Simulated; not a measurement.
# Cubic perovskite KZnF3, electronic dielectric constant ε∞

Reference value: 2.17 (measured, room temperature, not corrected to a static lattice; as tabulated in Dubrovin et al. (2021), arXiv:2110.13026).

```tsv
level (code)	value	cell (Å³/atom)
LDA	[?]	12.54
PBE	2.38	14.06
PBEsol	2.43	13.31
r²SCAN	2.27	13.25
```

Q: Fill in the missing entries.

A: 
- LDA, value: 2.46

Differences against the reference: LDA +13.4 %, PBE +9.7 %, PBEsol +12.0 %, r²SCAN +4.6 %.

The best agreement in this table is that of r²SCAN (+4.6 %). Farthest off: LDA (+13.4 %), PBEsol (+12.0 %). Within 20 %: LDA, PBE, PBEsol, r²SCAN.

The reference has no zero-point or thermal correction, while the calculations are for a static lattice, so the differences are not the levels' errors alone.  The relaxations kept the cubic symmetry. LDA, PBE and PBEsol give no imaginary phonons at Γ, X, M and R, so they show no instability towards a distorted cell there; for r²SCAN only Γ was checked, with no imaginary phonons. Each level is taken at its own relaxed cell. Cutoffs differ between the levels. The program's density-functional and Hartree–Fock values are scalar-relativistic unless marked +SOC, with PAW data made under PBE.

Differences are worked out from the printed values.
